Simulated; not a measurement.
Data:

```
CELL_PARAMETERS angstrom
     -1.58205     1.60843     3.93738
      1.58205    -1.60843     3.93738
      1.58205     1.60843    -3.93738
ATOMIC_POSITIONS crystal
  Mo 0.00000 0.00000 0.00000
  Si 0.33486 0.33486 0.00000
  Si 0.66514 0.66514 0.00000
```

No spin polarisation.

Level of theory: PBE, no spin-orbit coupling, earlier PAW set. Γ-centred 25×25×25 mesh, Fermi–Dirac width 0.1 eV.

### Question
Predict the band gap and stress.

### Answer
* **Band gap**: zero
* **Stress (xx, yy, zz, yz, xz, xy; compression positive)**: (6.7, 2.0, 1.5, 0.0, 0.0, 0.0) GPa

The cells carry an imposed strain or load. Whether these cells are dynamically stable was not tested. The final runs are not spin-polarised. The cell was made from MoSi₂ (space group I4/mmm, No. 139) by this change: uniaxial strain ε_xx = −1.64 %.
